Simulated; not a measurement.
Seebeck coefficient (μV/K, mean over directions) of n-type LiNbO₃ (R3c) against carrier density, the program with PBEsol, rigid bands. Computed gap 3.50 eV; densities at which minority carriers matter at this gap, or further valleys turn the trend, are left out. Conductivity mass 1.64 mₑ (harmonic mean over directions), N_c = 6.2e20 cm⁻³ at 300 K.

```
electron density  300 K  500 K
----------------  -----  -----
1e16 cm⁻³             …  -1213
1e17 cm⁻³          -963  -1015
1e18 cm⁻³          -764      …
3e18 cm⁻³          -670   -722
1e19 cm⁻³          -566   -618
3e19 cm⁻³             …   -524
1e20 cm⁻³          -369   -420
3e20 cm⁻³          -276   -326
1e21 cm⁻³          -180   -224
```

Task: Some entries are withheld; supply them.

Result: 
- 1e16 cm⁻³, 300 K: -1161
- 1e18 cm⁻³, 500 K: -817
- 3e19 cm⁻³, 300 K: -472

Rigid bands with a gap fixed in temperature, one relaxation time for all states, no polarons or phonon drag, and whether or not such doping can be reached. Spin-orbit coupling is left out.
